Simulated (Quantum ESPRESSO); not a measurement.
## Worked example: self-consistent single point of Sc2Ge2O7 (Fd-3m, 22 atoms in the cell) in Quantum ESPRESSO

Method of the run: PBEsol, GBRV 1.5 ultrasoft (PBESOL) pseudopotentials (plane waves; Quantum ESPRESSO).

The input file:

```fortran
&CONTROL
    calculation = 'scf',
    prefix = 'Sc2Ge2O7',
    outdir = './tmp/',
    pseudo_dir = './',
    tprnfor = .true.,
    tstress = .true.,
/
&SYSTEM
    ibrav = 0,
    nat = 22,
    ntyp = 3,
    ecutwfc = 50,
    ecutrho = 400,
    occupations = 'smearing',
    smearing = 'fermi-dirac',
    degauss = 0.00147,
/
&ELECTRONS
    conv_thr = 1.0d-9,
/
ATOMIC_SPECIES
Sc    44.9559  sc_pbesol_v1.uspp.F.UPF
Ge    72.6300  ge_pbesol_v1.4.uspp.F.UPF
O     15.9990  o_pbesol_v1.2.uspp.F.UPF
ATOMIC_POSITIONS {angstrom}
Sc    1.22041825    1.22041825    1.22041825
Sc    1.22041825    3.66125475    3.66125475
Sc    3.66125475    3.66125475    1.22041825
Sc    3.66125475    1.22041825    3.66125475
Ge    3.66125475    6.10209125    3.66125475
Ge    6.10209125    6.10209125    6.10209125
Ge    6.10209125    3.66125475    3.66125475
Ge    3.66125475    3.66125475    6.10209125
O     2.44083650    2.44083650    2.44083650
O     0.00000000    0.00000000    0.00000000
O     2.86144145    4.88167300    4.88167300
O     7.32250950    5.30227795    7.32250950
O     6.90190455    4.88167300    4.88167300
O     7.32250950    9.34274105    7.32250950
O     4.88167300    2.86144145    4.88167300
O     7.32250950    7.32250950    5.30227795
O     4.88167300    6.90190455    4.88167300
O     7.32250950    7.32250950    9.34274105
O     4.88167300    4.88167300    2.86144145
O     5.30227795    7.32250950    7.32250950
O     4.88167300    4.88167300    6.90190455
O     9.34274105    7.32250950    7.32250950
K_POINTS {automatic}
5 5 5  0 0 0
CELL_PARAMETERS {angstrom}
   0.00000000     4.88167300     4.88167300
   4.88167300     0.00000000     4.88167300
   4.88167300     4.88167300     0.00000000
```

The program printed (abridged):

```
     Message from routine setup:
     using ibrav=0 with symmetry is DISCOURAGED, use correct ibrav instead
     G-vector sticks info
     --------------------
     sticks:   dense  smooth     PW     G-vecs:    dense   smooth      PW
     Sum        4687    2347    649               212143    75089   11017

     bravais-lattice index     =            0
     lattice parameter (alat)  =      13.0462  a.u.
     unit-cell volume          =    1570.1193 (a.u.)^3
     number of atoms/cell      =           22
     number of atomic types    =            3
     number of electrons       =       184.00
     number of Kohn-Sham states=          110
     kinetic-energy cutoff     =      50.0000  Ry
     charge density cutoff     =     400.0000  Ry
     scf convergence threshold =      1.0E-09
     mixing beta               =       0.7000
     number of iterations used =            8  plain     mixing
     Exchange-correlation= SLA  PW   PSX  PSC
                           (   1   4  10   8   0   0   0)

     crystal axes: (cart. coord. in units of alat)
               a(1) = (   0.000000   0.707107   0.707107 )
               a(2) = (   0.707107   0.000000   0.707107 )
               a(3) = (   0.707107   0.707107   0.000000 )

     reciprocal axes: (cart. coord. in units 2 pi/alat)
               b(1) = ( -0.707107  0.707107  0.707107 )
               b(2) = (  0.707107 -0.707107  0.707107 )
               b(3) = (  0.707107  0.707107 -0.707107 )

     ./sc_pbesol_v1.uspp.F.UPF
     Pseudo is Ultrasoft + core correction, Zval = 11.0
     Using radial grid of  849 points,  6 beta functions with:
     Q(r) pseudized with  6 coefficients,  rinner =    1.200   1.200   1.200
                                                       1.200   1.200

     ./ge_pbesol_v1.4.uspp.F.UPF
     Pseudo is Ultrasoft + core correction, Zval = 14.0
     Using radial grid of  873 points,  6 beta functions with:
   [... lines left out ...]
        22        O      tau(  22) = (   1.3532892   1.0606602   1.0606602  )

     number of k points=    10  Fermi-Dirac smearing, width (Ry)=  0.0015
                       cart. coord. in units 2pi/alat
        k(    1) = (   0.0000000   0.0000000   0.0000000), wk =   0.0160000
        k(    2) = (   0.1414214   0.1414214  -0.1414214), wk =   0.1280000
        k(    3) = (   0.2828427   0.2828427  -0.2828427), wk =   0.1280000
        k(    4) = (   0.2828427   0.0000000   0.0000000), wk =   0.0960000
        k(    5) = (   0.4242641   0.1414214  -0.1414214), wk =   0.3840000
        k(    6) = (  -0.1414214  -0.4242641   0.4242641), wk =   0.3840000
        k(    7) = (   0.0000000  -0.2828427   0.2828427), wk =   0.1920000
        k(    8) = (   0.5656854   0.0000000   0.0000000), wk =   0.0960000
        k(    9) = (   0.0000000  -0.5656854   0.5656854), wk =   0.1920000
        k(   10) = (  -0.1414214  -0.4242641   0.7071068), wk =   0.3840000

     Dense  grid:   212143 G-vectors     FFT dimensions: (  96,  96,  96)

     Smooth grid:    75089 G-vectors     FFT dimensions: (  60,  60,  60)

     Initial potential from superposition of free atoms

     starting charge     183.9877, renormalised to     184.0000
     Self-consistent Calculation

     iteration #  1     ecut=    50.00 Ry     beta= 0.70
     Davidson diagonalization with overlap
     ethr =  1.00E-02,  avg # of iterations =  2.0

     total energy              =   -1680.29787737 Ry
     estimated scf accuracy    <       5.70332434 Ry

     iteration #  2     ecut=    50.00 Ry     beta= 0.70
     Davidson diagonalization with overlap
     ethr =  3.10E-03,  avg # of iterations =  5.0

     total energy              =   -1678.10702770 Ry
     estimated scf accuracy    <      21.44125617 Ry

     iteration #  3     ecut=    50.00 Ry     beta= 0.70
     Davidson diagonalization with overlap
     ethr =  3.10E-03,  avg # of iterations =  6.3

     total energy              =   -1683.08610586 Ry
     estimated scf accuracy    <       1.28726782 Ry

   [... 9 blocks of this kind left out ...]

     iteration # 13     ecut=    50.00 Ry     beta= 0.70
     Davidson diagonalization with overlap
     ethr =  4.10E-12,  avg # of iterations =  3.4

     total energy              =   -1683.10381585 Ry
     estimated scf accuracy    <          1.5E-09 Ry

     iteration # 14     ecut=    50.00 Ry     beta= 0.70
     Davidson diagonalization with overlap
     ethr =  7.97E-13,  avg # of iterations =  2.0
     End of self-consistent calculation

          k = 0.0000 0.0000 0.0000 (  9377 PWs)   bands (ev):

   -39.0278 -39.0018 -39.0018 -39.0018 -18.1185 -17.7720 -17.7720 -17.7720
   -17.7245 -17.7245 -17.6358 -17.6358 -17.6358 -17.6148 -17.6148 -17.6148
   -14.2127 -14.2127 -14.1546 -14.1546 -14.1546 -13.9826 -13.9826 -13.9826
   -13.9141 -13.8893 -13.8893 -13.8893 -13.8708 -13.8708 -13.8708 -13.8544
   -13.8544 -13.8538 -13.8538 -13.8538 -10.1056  -8.0506  -8.0506  -7.9966
    -7.9966  -7.9966  -7.8779  -7.8617  -7.8617  -7.8617  -7.3466  -6.8952
    -6.3996  -6.3996   1.3769   1.3769   1.3769   3.3925   3.3925   3.3925
     3.6884   4.7235   4.8622   4.8622   4.8622   4.9138   4.9138   4.9138
     6.0272   6.0272   6.0272   6.5708   6.5708   6.5708   7.0806   7.0806
     7.1509   7.1509   7.1509   7.3622   7.3622   7.3622   7.3701   7.3701
     7.3701   7.4840   7.4840   7.7994   7.7994   7.7994   8.6010   8.6010
     8.6010   8.9575   8.9575   8.9575  12.7225  12.8142  12.8142  12.8142
    12.9464  12.9464  13.8398  13.8398  13.8398  14.3783  14.3783  14.4762
    14.4762  14.4762  14.5824  14.5824  14.5824  15.0493

          k = 0.1414 0.1414-0.1414 (  9402 PWs)   bands (ev):

   -39.0260 -39.0036 -39.0018 -39.0018 -18.0913 -17.7789 -17.7659 -17.7659
   -17.7195 -17.7195 -17.6611 -17.6403 -17.6403 -17.6221 -17.6221 -17.6148
   -14.2037 -14.2037 -14.1520 -14.1460 -14.1460 -14.0004 -14.0004 -13.9825
   -13.9120 -13.8905 -13.8887 -13.8887 -13.8713 -13.8695 -13.8695 -13.8558
   -13.8558 -13.8542 -13.8542 -13.8538 -10.0028  -8.5374  -8.2068  -8.2068
    -8.0140  -8.0140  -7.8248  -7.6335  -7.6064  -7.6064  -7.1175  -6.9374
    -6.4811  -6.4811   1.2361   1.2361   1.3616   3.3851   3.5900   3.5900
     3.6827   4.4056   4.7049   4.7895   4.7895   5.1891   5.1891   5.4325
     6.1279   6.1279   6.1890   6.2248   6.2248   6.4551   6.6311   6.6311
     7.0702   7.2223   7.2223   7.2289   7.2615   7.2615   7.6004   7.6122
     7.6122   7.7341   7.7341   7.9731   8.0411   8.0411   8.1815   8.5806
     8.5806   8.7189   8.7189   8.8862  12.8471  12.8735  12.8735  12.9957
   [... lines left out ...]
     the Fermi energy is    12.0847 ev
!    total energy              =   -1683.10381585 Ry
   [... lines left out ...]
     atom   10 type  3   force =    -0.00000000    0.00000000    0.00000000
     atom   11 type  3   force =    -0.00547348   -0.00000000    0.00000000
     atom   12 type  3   force =     0.00000000   -0.00547348    0.00000000
     atom   13 type  3   force =     0.00547348   -0.00000000    0.00000000
     atom   14 type  3   force =     0.00000000    0.00547348    0.00000000
     atom   15 type  3   force =     0.00000000   -0.00547348    0.00000000
     atom   16 type  3   force =     0.00000000   -0.00000000   -0.00547348
     atom   17 type  3   force =     0.00000000    0.00547348    0.00000000
     atom   18 type  3   force =     0.00000000   -0.00000000    0.00547348
     atom   19 type  3   force =     0.00000000   -0.00000000   -0.00547348
     atom   20 type  3   force =    -0.00547348    0.00000000    0.00000000
     atom   21 type  3   force =     0.00000000   -0.00000000    0.00547348
     atom   22 type  3   force =     0.00547348    0.00000000    0.00000000

     Total force =     0.018961     Total SCF correction =     0.000021

          total   stress  (Ry/bohr**3)                   (kbar)     P=      -95.89
  -0.00065186  -0.00000000  -0.00000000          -95.89       -0.00       -0.00
  -0.00000000  -0.00065186  -0.00000000           -0.00      -95.89       -0.00
  -0.00000000  -0.00000000  -0.00065186           -0.00       -0.00      -95.89

   JOB DONE.
```

The run converged in 14 iterations.

The starting cell comes from a database of computed structures (which also holds hypothetical and non-ambient phases and stackings), without a prior relaxation at this level. Its lattice was rescaled by a random factor within 2.5 % of one. With a pressure of about -10 GPa the cell is away from its equilibrium volume at this level.

Cost on one core of a shared machine: roughly 10 min.
